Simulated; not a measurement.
## Thickness series in CdTe

Base system: CdTe in the zinc blende structure (space group F-43m, No. 216; a = 6.6180 Å). Axes: x, y, z lie along the cube axes.

Free-standing slabs (2 atom(s) a layer) normal to [110] with 15 Å of vacuum; in-plane cell held at bulk.

All numbers come from PBE (plane waves to 420 eV, PAW, spin-orbit coupling left out).

Notes on the quantities. layer's space group: with vacuum; excess energy per area of both faces: slab less bulk energy over the cell's area: twice a surface energy.

| variant | layer's space group | excess energy per area of both faces | gap character |
|---|---|---|---|
| 1 layer | Pmm2 (No. 25) | – | ___ |
| 2 layers | Pmn2_1 (No. 31) | ___ | direct at Γ |
| 3 layers | Pmm2 (No. 25) | ___ | direct at Γ |
| 4 layers | Pmn2_1 (No. 31) | ___ | direct at Γ |
| 5 layers | Pmm2 (No. 25) | 0.41 J/m² | direct at Γ |
| 6 layers | Pmn2_1 (No. 31) | 0.40 J/m² | direct at Γ |
| 7 layers | Pmm2 (No. 25) | 0.41 J/m² | direct at Γ |

Q: What belongs in the blanks?

A: 
- 1 layer, gap character: direct at U
- 2 layers, excess energy per area of both faces: 0.32 J/m²
- 3 layers, excess energy per area of both faces: 0.44 J/m²
- 4 layers, excess energy per area of both faces: 0.39 J/m²

The excess energy carries the mismatch between the slab's and the bulk's meshes. With Te present, leaving out spin-orbit coupling can change the band edges. No phonon test of stability was made. k-point labels follow each cell's own Brillouin zone.

The program is a first-principles code.
